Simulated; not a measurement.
A bare Ir wire along [100], 13 atoms a period, relaxed period 3.916 Å, atoms relaxed at each strain.

```csv
strain,energy (meV a period),axial force (nN)
-0.015,+40.0,-2.13
+0.015,+37.7,+2.11
```

The numbers are results of PBE (plane waves to 420 eV, PAW), not measurements. Mesh 1×1×16. No spin polarisation, so a magnetic state wasn't tested. The wire repeats every 19 Å across its axis, with vacuum between the images. An idealised model, cut from the bulk lattice. It keeps the symmetry and period of its start, so it need not be a minimum against all distortions. Values not marked SOC lack spin–orbit coupling. Buckling under compression is shut out by symmetry and the short period. Energies are free energies at a Fermi–Dirac width of 0.05 eV, from the unstrained cell.

Largest distance between nuclei across the axis 7.2 Å.

### Question
Work out the axial stiffness dF/dε in two ways, and what it means for a modulus.

### Answer
From the forces: (+2.11 − (-2.13))/0.030 = 141 nN. From the energies: (E₊ + E₋)/(ε² c) = 0.0777 eV/(0.015² × 3.916 Å) = 88.2 eV/Å = 141 nN. The two agree to within 1 %. A modulus needs an area, which is a convention at this size: a disc as wide as the nuclei (7.2 Å) gives 346 GPa, one 2.5 Å wider 191 GPa.
